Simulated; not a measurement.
Functionals compared on F on the 1x1 (0001) surface of corundum (cut with top plane Al), one in a 1x1 cell, started at the site 'top O', in the program (plane waves, PAW). The structure was relaxed with PBE; the other rows are single points on it, each with its references at the same level. Cutoff 420 eV (500 eV for r2SCAN). The points keep PBE's geometry, so the relaxation of a polaron and the settling of charge on one site are left out. HSE06 used the coarser mesh 4x4x1.

Host crystal: corundum, with a band gap (PBE, scalar-relativistic without spin-orbit coupling).

Model: 21-atom slab, 6.7 Å thick at the start under the adsorbate (thin: gaps and levels are the slab's own), 6x6x1 mesh, Fermi-Dirac 0.01 eV, dipole correction, 9 atoms held, the rest relaxed; no symmetry held; spin-polarised, ending with about 1.0 μB a cell, a value that depends on the mesh; orders that need a larger cell were not tried, no spin-orbit, no U, no dispersion correction. The slab shows no gap over 0.04 eV on its mesh. It is one chosen start, not shown to be the lowest state of the adsorbate. These notes are the PBE run's. r2SCAN: The program's check for a lower electronic state was not made. HSE06: The program's check for a lower electronic state was not made. Adsorption energies are against ½ F2(g). A negative adsorption energy means that the adsorbate is more stable on the surface than in its reference.

```json
[
 {"functional": "PBE", "adsorption energy (eV)": "-2.24"},
 {"functional": "RPBE", "adsorption energy (eV)": "-2.25"},
 {"functional": "r2SCAN", "adsorption energy (eV)": "___"},
 {"functional": "HSE06", "adsorption energy (eV)": "-1.56"}
]
```

Question: Complete the blanks.

Answer: 
- r2SCAN, adsorption energy (eV): -2.21

The program is an electronic-structure code.
